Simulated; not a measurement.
Related cells compared by their work function (top / bottom face where they differ).

Cell A: a slab of Ir (fcc, Fm-3m) cut along (111), 46 atoms, hexagonal cell of 8.21 Å (58.4 Å²), symmetry P3m1 within 0.02 Å, 9.9 Å thick under 17 Å of vacuum, in-plane vectors held at the crystal's; planes from bottom to top: Ir9 × 5 | C; added, foreign or displaced atoms, above the top plane: C bound to 3 Ir at 1.93 Å; spin state with PBE: run without spin, k-point mesh 5×5×1.
```xyz
46
Lattice="8.2132 0.0000 0.0000 4.1066 7.1129 0.0000 0.0000 0.0000 26.5271" Properties=species:S:1:pos:R:3 pbc="T T T"
Ir     8.2169     1.5785     8.0609
Ir     2.7340     1.5785     8.0609
Ir     5.4755     1.5787     8.0589
Ir     9.5821     3.9434     8.0630
Ir     4.1049     3.9526     8.0589
Ir     6.8460     3.9526     8.0589
Ir    10.9581     6.3267     8.0630
Ir     5.4755     6.3268     8.0609
Ir     8.2061     6.3267     8.0630
Ir    -0.0064    -0.0037    10.2560
Ir     2.7442    -0.0037    10.2560
Ir     5.4755    -0.0010    10.2462
Ir     1.3689     2.3784    10.2560
Ir     4.1106     2.3733    10.2419
Ir     6.8404     2.3733    10.2419
Ir     2.7369     4.7424    10.2462
Ir     5.4755     4.7373    10.2419
Ir     8.2141     4.7424    10.2462
Ir     1.3689     0.7903    12.4402
Ir     4.1053     0.7913    12.4806
Ir     6.8457     0.7913    12.4806
Ir     2.7379     3.1596    12.4806
Ir     5.4755     3.1613    12.4770
Ir     8.2131     3.1596    12.4806
Ir     4.1081     5.5329    12.4806
Ir     6.8429     5.5329    12.4806
Ir     9.5821     5.5322    12.4774
Ir     8.2083     1.5835    14.6984
Ir     2.7426     1.5835    14.6984
Ir     5.4755     1.5926    14.7026
Ir     9.5821     3.9431    14.7046
Ir     4.1170     3.9456    14.7026
Ir     6.8340     3.9456    14.7026
Ir    10.9583     6.3268    14.7046
Ir     5.4755     6.3169    14.6984
Ir     8.2059     6.3268    14.7046
Ir    -0.0009    -0.0005    16.8838
Ir     2.7386    -0.0005    16.8838
Ir     5.4755    -0.0479    16.8876
Ir     1.3689     2.3720    16.8838
Ir     4.0269     2.3249    17.0131
Ir     6.9241     2.3249    17.0131
Ir     2.6963     4.7659    16.8876
Ir     5.4755     4.8340    17.0131
Ir     8.2547     4.7659    16.8876
C      5.4755     3.1613    17.9798
```

Cell B: a slab of Ir (fcc, Fm-3m) cut along (111), 21 atoms, hexagonal cell of 5.48 Å (26.0 Å²), symmetry P3m1 within 0.02 Å, 10.0 Å thick under 17 Å of vacuum, in-plane vectors held at the crystal's; planes from bottom to top: Ir4 × 5 | C; added, foreign or displaced atoms, above the top plane: C bound to 3 Ir at 1.94 Å; spin state with PBE: run without spin, k-point mesh 10×10×1.
```
Ir20C
1.0
    5.47549     0.00000     0.00000
    2.73774     4.74191     0.00000
    0.00000     0.00000    26.52713
Ir C
20 1
Direct
  0.83333   0.33333   0.30418
  0.33371   0.33258   0.30403
  0.83258   0.83371   0.30403
  0.33371   0.83371   0.30403
  0.00004   0.99991   0.38650
  0.50000   0.00000   0.38675
  0.00004   0.50004   0.38650
  0.49991   0.50004   0.38650
  0.16762   0.16619   0.47038
  0.66619   0.16619   0.47038
  0.16667   0.66667   0.47062
  0.66619   0.66762   0.47038
  0.83333   0.33333   0.55370
  0.33320   0.33360   0.55441
  0.83360   0.83320   0.55441
  0.33320   0.83320   0.55441
  0.99298   0.01403   0.64110
  0.50000   0.00000   0.63617
  0.99298   0.49298   0.64110
  0.51403   0.49298   0.64110
  0.16667   0.66667   0.67994
```

Cell C: a slab of Ir (fcc, Fm-3m) cut along (111), 11 atoms, oblique cell of 5.48 × 2.74 Å (13.0 Å²), symmetry Pm within 0.02 Å, 10.1 Å thick under 16 Å of vacuum, in-plane vectors held at the crystal's; planes from bottom to top: Ir2 × 5 | C; added, foreign or displaced atoms, above the top plane: C bound to 3 Ir at 1.88–1.99 Å; spin state with PBE: run without spin, k-point mesh 10×19×1.
```yaml
crystal:
  lattice:
    - [5.47549, 0.00000, 0.00000]
    - [1.36887, 2.37095, 0.00000]
    - [0.00000, 0.00000, 26.52713]
  atoms:
    - { symbol: Ir, position: [0.84521, 0.65462, 0.30405] }
    - { symbol: Ir, position: [0.34366, 0.65625, 0.30397] }
    - { symbol: Ir, position: [0.01153, 0.98846, 0.38675] }
    - { symbol: Ir, position: [0.51074, 0.98924, 0.38626] }
    - { symbol: Ir, position: [0.17988, 0.32009, 0.47078] }
    - { symbol: Ir, position: [0.67910, 0.32090, 0.46958] }
    - { symbol: Ir, position: [0.84562, 0.65445, 0.55274] }
    - { symbol: Ir, position: [0.34941, 0.65066, 0.55514] }
    - { symbol: Ir, position: [0.96514, 0.03485, 0.63895] }
    - { symbol: Ir, position: [0.44139, 0.05867, 0.64702] }
    - { symbol: C, position: [0.66164, 0.33847, 0.68431] }
```

Cell D: a slab of Ir (fcc, Fm-3m) cut along (111), 6 atoms, hexagonal cell of 2.74 Å (6.5 Å²), symmetry P3m1 within 0.02 Å, 10.3 Å thick under 16 Å of vacuum, in-plane vectors held at the crystal's; planes from bottom to top: Ir × 5 | C; added, foreign or displaced atoms, above the top plane: C bound to 3 Ir at 1.99 Å; spin state with PBE: run without spin, k-point mesh 19×19×1.
```xyz
6
Lattice="2.7377 0.0000 0.0000 1.3689 2.3710 0.0000 0.0000 0.0000 26.5271" Properties=species:S:1:pos:R:3 pbc="T T T"
Ir     2.7377     1.5806     8.0541
Ir     0.0000     0.0000    10.2418
Ir     1.3689     0.7903    12.4661
Ir     2.7377     1.5806    14.6708
Ir     0.0000     0.0000    17.1221
C      1.3689     0.7903    18.3258
```

Plane-wave PAW calculations with the program, its default PAW set, cutoff 420 eV, 500 eV for r2SCAN. The structures are at rest with PBE, within the held lattices; other levels are single points on them. Neutral cells; Fermi-Dirac smearing of at most 0.10 eV in the solids, energies taken to zero width. The lattices are those relaxed with PBE, so at other levels the solids can be strained, which adds to the spread. Larger cells are relaxed from a start prepared with the learned potential CHGNet, on a coarser mesh till forces fall under 0.03 eV/Å, which some starts already meet. Cells are local rest points, mostly with their start's symmetry. The runs are scalar-relativistic, without spin-orbit coupling. No correction for cell size. A dispersion term ran beside these levels; it doesn't touch the electrons. Vacuum level less Fermi level; the slabs are metallic.

Give the work function (top / bottom face where they differ) (eV) at the level PBE, cell by cell.


```json
[
 {"cell": "A", "PBE": "5.56 / 5.51"},
 {"cell": "B", "PBE": "5.68 / 5.51"},
 {"cell": "C", "PBE": "5.82 / 5.50"},
 {"cell": "D", "PBE": "6.07 / 5.51"}
]
```

With PBE the top face's value is lowest for A and highest for D.

How do the other levels compare?


```tsv
cell	r2SCAN
A	5.63 / 5.55
B	5.77 / 5.55
C	5.93 / 5.54
D	6.23 / 5.56
```

With r2SCAN the top face's value is lowest for A and highest for D.
